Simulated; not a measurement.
System: interstitial Na in rhombohedral GeTe (charge state +1). Level of theory: PBE, PAW (plane waves to 420 eV).

Settings: 54 host sites, the relaxed PBE lattice, one k-point at (0.125, 0.250, 0.250), smearing 0.01 eV, spin-restricted, no image-charge correction. Static, classical nuclei. Spin-orbit coupling is left out. The charge state is imposed; whether it is stable for some Fermi level was not computed. Sites that were not tried may lie lower. The start lies 0.15 eV above the lowest site run (PBE).

Barriers: single points on a 2×2×2 k-point mesh shifted by half a step along c at the bands' geometries (they differ from the bands' own by up to 0.09 eV, and are uncertain by about as much).

Relaxed starting cell (atoms counted from 1):

```
CELL_PARAMETERS angstrom
     12.67939     0.00000     0.00000
     -6.33969    10.98067     0.00000
      0.00000     0.00000    10.92279
ATOMIC_POSITIONS crystal
  Ge 0.22915 0.11722 0.10317
  Ge 0.22402 0.44730 0.09971
  Ge 0.22627 0.77949 0.10372
  Ge 0.55867 0.11525 0.11073
  Ge 0.55501 0.44261 0.09822
  Ge 0.55548 0.77825 0.10639
  Ge 0.89165 0.11442 0.10303
  Ge 0.89249 0.44645 0.09998
  Ge 0.89174 0.78047 0.11888
  Te 0.00012 0.00450 0.24550
  Te 0.00087 0.33749 0.23856
  Te 0.00075 0.67151 0.24666
  Te 0.33388 0.00268 0.24135
  Te 0.33127 0.33741 0.23961
  Te 0.33120 0.66655 0.23964
  Te 0.66704 0.00370 0.24161
  Te 0.66627 0.33636 0.23785
  Te 0.66573 0.67331 0.24747
  Ge 0.11553 0.22025 0.43593
  Ge 0.10674 0.54532 0.43513
  Ge 0.11075 0.88989 0.43397
  Ge 0.44356 0.22627 0.42751
  Ge 0.45042 0.55355 0.43642
  Ge 0.44667 0.88928 0.43126
  Ge 0.78062 0.22265 0.43044
  Ge 0.78265 0.56015 0.43718
  Ge 0.78153 0.88899 0.43344
  Te 0.22388 0.11312 0.57400
  Te 0.22072 0.44285 0.56790
  Te 0.21972 0.77781 0.57297
  Te 0.55355 0.11439 0.54918
  Te 0.55653 0.44509 0.57327
  Te 0.55601 0.78115 0.57624
  Te 0.88678 0.11306 0.57414
  Te 0.88500 0.44382 0.57465
  Te 0.88865 0.78051 0.57531
  Ge 0.00506 0.00402 0.76726
  Ge 0.00682 0.33674 0.76733
  Ge 0.99998 0.66521 0.76788
  Ge 0.30105 0.96198 0.75716
  Ge 0.33618 0.33713 0.77184
  Ge 0.33007 0.65776 0.76328
  Ge 0.68285 0.98345 0.75190
  Ge 0.68907 0.36255 0.78060
  Ge 0.66760 0.66700 0.76683
  Te 0.11144 0.22461 0.90697
  Te 0.10976 0.55623 0.90469
  Te 0.10278 0.88395 0.90672
  Te 0.44249 0.24096 0.92083
  Te 0.44381 0.55866 0.90623
  Te 0.42608 0.86513 0.90697
  Te 0.79723 0.24080 0.91583
  Te 0.78190 0.56831 0.91413
  Te 0.78026 0.88762 0.90532
  Na 0.55285 0.10852 0.81778
```
Cell charge +1.

End state 1 differs by these moves (Å; atoms that move under 0.08 Å are left out):

```csv
atom,element,Δx,Δy,Δz
1,Ge,-0.02,-0.05,-0.06
4,Ge,-0.02,-0.19,0.06
5,Ge,-0.16,0.13,0.24
6,Ge,0.01,0.04,-0.07
8,Ge,0.15,0.09,0.18
9,Ge,0.00,-0.02,-0.24
10,Te,0.00,-0.05,-0.11
11,Te,0.04,-0.06,0.07
17,Te,-0.01,-0.02,0.30
19,Ge,-0.07,0.03,0.05
20,Ge,0.07,0.17,-0.06
22,Ge,0.07,-0.02,0.12
23,Ge,-0.07,0.05,-0.06
25,Ge,-0.05,0.01,0.07
27,Ge,-0.01,0.05,0.08
31,Te,0.02,-0.05,0.28
33,Te,-0.03,-0.04,-0.08
35,Te,0.01,0.04,-0.07
39,Ge,0.05,0.09,-0.02
40,Ge,0.13,0.40,0.09
41,Ge,-0.07,0.01,-0.08
42,Ge,0.01,0.14,0.16
43,Ge,-0.26,0.14,0.12
44,Ge,0.03,-0.33,-0.51
49,Te,-0.03,-0.28,-0.32
51,Te,0.05,0.32,0.02
52,Te,-0.02,-0.26,-0.32
53,Te,0.02,0.05,-0.28
55,Na,0.00,2.51,2.02
```

Give the forward and backward barriers to end state 1 at the level PBE, PAW.

forward 0.59 eV, backward 0.75 eV; at the saddle point atom 55 has neighbours Ge at 2.64, Ge at 2.84; Te at 2.67, Te at 2.69, Te at 3.35 Å. The saddle point's order was not checked.

End state 2 differs by these moves (Å; atoms that move under 0.08 Å are left out):

| atom | element | Δx | Δy | Δz |
|---|---|---|---|---|
| 1 | Ge | -0.21 | 0.04 | 0.18 |
| 3 | Ge | -0.05 | -0.16 | 0.14 |
| 4 | Ge | 0.17 | 0.06 | 0.05 |
| 6 | Ge | 0.05 | 0.00 | -0.09 |
| 9 | Ge | 0.01 | -0.01 | -0.24 |
| 12 | Te | -0.04 | -0.07 | -0.07 |
| 13 | Te | -0.02 | -0.02 | 0.25 |
| 18 | Te | 0.03 | -0.08 | -0.14 |
| 19 | Ge | -0.04 | 0.04 | -0.06 |
| 23 | Ge | -0.05 | 0.07 | 0.04 |
| 27 | Ge | -0.04 | 0.00 | 0.07 |
| 31 | Te | 0.02 | 0.00 | 0.20 |
| 35 | Te | 0.05 | 0.00 | -0.08 |
| 37 | Ge | -0.08 | 0.00 | -0.03 |
| 38 | Ge | -0.04 | 0.00 | 0.11 |
| 40 | Ge | 0.31 | 0.39 | -0.26 |
| 41 | Ge | -0.02 | 0.02 | -0.08 |
| 43 | Ge | -0.23 | 0.24 | 0.12 |
| 44 | Ge | -0.03 | -0.25 | -0.16 |
| 48 | Te | -0.10 | -0.02 | -0.17 |
| 49 | Te | 0.14 | -0.02 | -0.35 |
| 51 | Te | 0.19 | 0.20 | -0.23 |
| 52 | Te | -0.17 | -0.19 | -0.08 |
| 53 | Te | -0.01 | -0.13 | -0.08 |
| 54 | Te | -0.08 | 0.04 | 0.01 |
| 55 | Na | -2.12 | -1.15 | 2.01 |

What forward and backward barriers to end state 2 does PBE, PAW give?

forward 0.60 eV, backward 0.75 eV; at the saddle point atom 55 has neighbours Ge at 2.68, Ge at 2.86; 2 Te at 2.69, Te at 3.38 Å. The saddle point's order was not checked.
